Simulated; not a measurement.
Subject: the formation energy of WTe (P6₃/m) from the elements. Reaction: Te (P3₁21) + W (bcc) → WTe (P6₃/m). The sign is products less reactants. The value is per atom of the solid.

WTe (P6₃/m), 12 atoms in the cell; this is a structure built by hand that this text hasn't matched to a measured one; metallic (partly filled levels) with PBE; spin state with PBE: run without spin, k-point mesh 8×4×4 on the run's own vectors.
```yaml
crystal:
  lattice:
    - [0.00000, 0.00000, 4.51800]
    - [8.90744, 0.00000, 0.00000]
    - [-4.45372, 7.71407, 0.00000]
  atoms:
    - { symbol: W, position: [0.25000, 0.19552, 0.05483] }
    - { symbol: Te, position: [0.25000, 0.29719, 0.41314] }
    - { symbol: W, position: [0.25000, 0.94517, 0.14069] }
    - { symbol: Te, position: [0.25000, 0.58686, 0.88405] }
    - { symbol: W, position: [0.25000, 0.85931, 0.80448] }
    - { symbol: Te, position: [0.25000, 0.11595, 0.70281] }
    - { symbol: W, position: [0.75000, 0.80448, 0.94517] }
    - { symbol: Te, position: [0.75000, 0.70281, 0.58686] }
    - { symbol: W, position: [0.75000, 0.05483, 0.85931] }
    - { symbol: Te, position: [0.75000, 0.41314, 0.11595] }
    - { symbol: W, position: [0.75000, 0.14069, 0.19552] }
    - { symbol: Te, position: [0.75000, 0.88405, 0.29719] }
```

Te (P3₁21), 3 atoms in the cell, k-point mesh 12×12×6 on the run's own vectors. Conventional cell: a = b = 4.3171 Å, c = 5.9673 Å, α = β = 90.00°, γ = 120.00°.

W (bcc, Im-3m), 1 atom in the cell; spin state with PBE: run without spin, k-point mesh 26×26×26 on the run's own vectors. Conventional cell: a = b = c = 3.1594 Å, α = β = γ = 90.00°.

Computed with an electronic-structure code (plane waves, PAW), its PAW set soft_1, cutoff 420 eV, 500 eV for r2SCAN. The structures are at rest with PBE+D3(BJ); other levels are single points on them. Neutral cells; Fermi-Dirac smearing of at most 0.10 eV in the solids, energies taken to zero width. The lattices are those relaxed with PBE+D3(BJ), so at other levels the solids can be strained, which adds to the spread. A dispersion term (D3(BJ), or D4 for r2SCAN) was computed beside these levels and is taken off wherever the name lacks it. Space groups of crystals are read within 0.01 Å. Static lattices, no vibrational contributions. No structure search was made; lower ones may exist. The runs are scalar-relativistic, without spin-orbit coupling. No Hubbard U is applied.

Levels: PBE, PBE+D3(BJ), PBEsol, RPBE, r2SCAN, r2SCAN+D4.

Task: At which levels does the right-hand side lie lower?

Result: downhill: PBE (-0.03), RPBE (-0.05), r2SCAN (-0.06), r2SCAN+D4 (-0.04); uphill: PBE+D3(BJ) (0.06); too close to call: PBEsol (-0.01) (values in eV/atom; within 0.02 eV/atom of zero counts as too close to call). The levels shown span 0.12 eV/atom, from r2SCAN (-0.06) to PBE+D3(BJ) (0.06). They disagree on the sign.

The program is a code for electronic structure.
